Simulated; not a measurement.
**The (211) surface of bcc W in its 1x1 cell, outermost plane spacing 1.30 Å in the ideal cut**

All values below come from r2SCAN, at the PBE geometry (plane waves to 500 eV, PAW).

Model: 9-atom slab, 10.4 Å thick at the start (thin: gaps and levels are the slab's own), 14x8x1 mesh, Fermi-Dirac 0.1 eV, dipole correction, single point; on the structure that PBE left under its start's symmetry; no spin, no spin-orbit, no U.

- surface energy (mean of both faces): 3.74 J/m^2
- work function of the top face: 4.32 eV
- cost: roughly 2.4 core-minutes
